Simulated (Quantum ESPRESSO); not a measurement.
# Sensitivity of a calculation on CoGa (P1, 2 atoms in the cell) to its settings

```
CELL_PARAMETERS angstrom
      2.88000     0.00000     0.00000
      0.00000     2.88000     0.00000
      0.00000     0.00000     2.88000
ATOMIC_POSITIONS crystal
  Ga 0.49909 0.50901 0.48662
  Co 0.00091 0.99099 0.01338
```

Base run A: Quantum ESPRESSO with PBE, GBRV 1.5 ultrasoft (PBE) pseudopotentials, self-consistent single point.

Its settings: ecutwfc = 50 Ry; ecutrho = 400 Ry; occupations = smearing; smearing = gaussian; degauss = 0.0073499 Ry; potentials = {Ga: ga_pbe_v1.4.uspp.F.UPF, Co: co_pbe_v1.2.uspp.F.UPF}; K_POINTS = automatic 9 9 9 1 1 1; conv_thr = 1e-10 Ry.

The starting cell has typed, rounded lattice constants, without a prior relaxation at this level. Its atoms were displaced at random from the sites of space group no. 221. Spin polarisation is off.

ΔF is the free energy per atom less that of run A. A dash stands where there is no value to compare (another energy zero or no entropy term, no result, no spin, no clean gap, or a mesh too coarse for one). Total energies depend on the potentials, the functional and any Hubbard or dispersion term, so they are compared only between runs that share all of them. Tightening conv_thr alone (run G) moves the pressure from 0.37 to 0.39 GPa, so pressure shifts of about that size in other rows are not resolved. Quantum ESPRESSO advises against forces and stresses with tetrahedra, so those of run I are only indicative.

```tsv
run	change	ΔF (meV/atom)	pressure (GPa)	largest force (eV/Å)	k-points	valence electrons
A	base	0.00	0.37	0.583	365	36
B	K_POINTS: automatic 9 9 9 1 1 1 → automatic 6 6 6 1 1 1	0.55	0.34	0.577	108	36
C	vdw_corr: default → grimme-d3; dftd3_version: default → 4; dftd3_threebody: default → true [PBE-D3(BJ) with three-body term]	–	-4.50	0.582	365	36
D	ecutwfc: 50 Ry → 100 Ry; ecutrho: 400 Ry → default; pseudopotentials: {Ga: ga_pbe_v1.4.uspp.F.UPF, Co: co_pbe_v1.2.uspp.F.UPF} → {Ga: Ga.upf, Co: Co.upf} [PseudoDojo fully relativistic norm-conserving (PBE)]	–	1.35	0.584	365	30
E	ecutwfc: 50 Ry → 40 Ry; ecutrho: 400 Ry → 320 Ry	24.5	0.19	0.584	365	36
F	smearing: gaussian → marzari-vanderbilt	1.06	0.35	0.583	365	36
G	conv_thr: 1e-10 Ry → 7.3e-12 Ry	0.00	0.39	0.583	365	36
H	ecutrho: 400 Ry → 600 Ry	-0.22	0.34	0.583	365	36
I	occupations: smearing → tetrahedra; smearing: gaussian → default; degauss: 0.0073499 Ry → default	2.3	0.32	0.578	365	36
J	input_dft: default → vdw-df-cx [vdW-DF-cx]	–	-7.42	0.542	365	36
```

Run D against A: The pressure goes from 0.37 to 1.35 GPa and the largest force moves little (0.583 to 0.584 eV/Å).

Run C against A: The pressure goes from 0.37 to -4.50 GPa and the largest force hardly changes (0.583 to 0.582 eV/Å).
